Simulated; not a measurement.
# Migration barriers: Ca vacancy in CaS (Fm-3m), charge state -2

Defect migration in CaS (Fm-3m): Ca vacancy, charge state -2. Calculation: PBE, PAW (plane waves to 420 eV).

64-site cell at the relaxed PBE lattice, the Γ point alone, smearing 0.01 eV, spin-restricted, no finite-size correction. Static, classical nuclei. The charge state is imposed; whether it is stable for some Fermi level was not computed. Forms of the defect that were not tried may lie lower.

Barriers: single points on a 2×2×2 k-point mesh shifted by half a step at the bands' geometries (they differ from the bands' own by up to 0.12 eV, and are uncertain by about as much).

| Route | Start site over the lowest site run (eV) | Hop (Å) | Forward barrier (eV) | Backward barrier (eV) | Neighbours at the start | Neighbours at the saddle | Saddle order | Forward, on the band's own sampling (eV) |
|---|---|---|---|---|---|---|---|---|
| one Ca atom jumps into the vacancy from a nearby Ca site | 0.00 | 3.85 | 1.83 | 1.83 | 2 S at 2.80, 2 S at 2.86, 2 S at 2.92 Å | 2 S at 2.53, 2 S at 2.95 Å | inconclusive, on a symmetry element | 1.71 |

Paths come from climbing-image nudged elastic band runs.  A band can be held on a symmetry element, so unchecked saddle points there may be too high.

The whole set of runs took very roughly 1.1 core-hours.
